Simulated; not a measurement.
The (111) surface of fcc Pd, top plane shifted to the other hollow (bottom of the slab: a bare face, its two planes held)

Calculation: PBE (plane waves to 420 eV, PAW).

Slab: 6 atoms, 11.9 Å thick at the start; k 15x15x1, smearing 0.1 eV, dipole-corrected; 2 atoms held, the rest relaxed; start symmetry kept, larger cells not searched; no spin, no spin-orbit, no U. In PBE it lies 0.02 eV a 1x1 cell over the lowest computed structure of the same composition (clean 1x1).

work function of the top face: 5.25 eV
energy released by relaxation (mostly the top plane sinking 0.49 Å from a start set too far out, so no property of the surface): 0.31 eV
cost: very roughly 90 core-seconds
